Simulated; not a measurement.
```
CELL_PARAMETERS angstrom
     24.00000     0.00000     0.00000
      0.00000    24.50000     0.00000
      0.00000     0.00000     8.17086
ATOMIC_POSITIONS crystal
  Sn 0.29284 0.53174 0.01537
  Sn 0.34596 0.44080 0.16178
  Sn 0.37237 0.46894 0.49015
  Sn 0.36983 0.61911 0.00322
  Sn 0.39043 0.64718 0.33459
  Sn 0.42090 0.38081 0.66362
  Sn 0.44498 0.40970 0.99433
  Sn 0.44568 0.56045 0.49980
  Sn 0.46954 0.59028 0.83294
  Sn 0.49589 0.32088 0.16178
  Sn 0.51875 0.35185 0.49015
  Sn 0.52028 0.50005 0.99881
  Sn 0.54610 0.53101 0.33077
  Sn 0.54620 0.67924 0.83207
  Sn 0.57638 0.71146 0.15390
  Sn 0.59748 0.28809 0.01538
  Sn 0.59562 0.44052 0.49980
  Sn 0.62068 0.46939 0.83294
  Sn 0.62144 0.62141 0.32807
  Sn 0.64433 0.64888 0.66024
  Sn 0.66946 0.37946 0.00322
  Sn 0.69342 0.40484 0.33459
  Sn 0.69433 0.56076 0.83207
  Sn 0.72052 0.59618 0.15390
  H  0.26758 0.51544 0.82320
  H  0.23633 0.55064 0.13461
  H  0.30049 0.38545 0.16479
  H  0.31051 0.48815 0.58557
  H  0.33945 0.67455 0.90435
  H  0.42813 0.70716 0.35005
  H  0.32712 0.65892 0.43056
  H  0.37500 0.32574 0.66369
  H  0.44962 0.26617 0.16479
  H  0.55034 0.29633 0.58558
  H  0.51535 0.73429 0.73237
  H  0.62637 0.76240 0.14314
  H  0.51973 0.73907 0.25539
  H  0.58623 0.26058 0.82321
  H  0.62768 0.23763 0.13462
  H  0.69026 0.70398 0.66471
  H  0.73099 0.36138 0.90436
  H  0.74587 0.45302 0.35005
  H  0.71783 0.34642 0.43057
  H  0.75556 0.54216 0.73237
  H  0.76148 0.65434 0.14315
  H  0.75946 0.54732 0.25540
```

Levels: PBE (plane waves to 420 eV, PAW); PBE with spin-orbit coupling; r2SCAN (plane waves to 500 eV, PAW). Unmarked values and the geometry are of the first. Mesh 1×1×4. No spin polarisation. Isolated but for its images some 11 Å away. A model structure. It keeps the symmetry and period of its start, so it need not be a minimum against all distortions. Values not marked SOC lack spin–orbit coupling. Buckling under compression is shut out by symmetry and the short period.

Task: Say what this body is, and give its properties.

Result: H-capped Sn nanowire along [112], 24 atoms a period besides the caps. An idealised model, cut from the bulk lattice.
```
Property                                                                                  Result
---------------------------------------------------------  -------------------------------------
largest distance between nuclei across the axis                                          12.88 Å
energy over the bulk Sn and H2 molecule                    +392 meV per atom other than the caps
PBE gap                                                                     1.34 eV, direct at Γ
electron mass along the axis (PBE)                                                       0.21 mₑ
hole mass along the axis (PBE)                                                           0.21 mₑ
valence and conduction edges under the vacuum level (PBE)                       5.12 and 3.78 eV
PBE+SOC gap at this geometry                                                             1.30 eV
r2SCAN gap at this geometry                                                              1.63 eV
axial stiffness dF/dε                                                                      38 nN
```
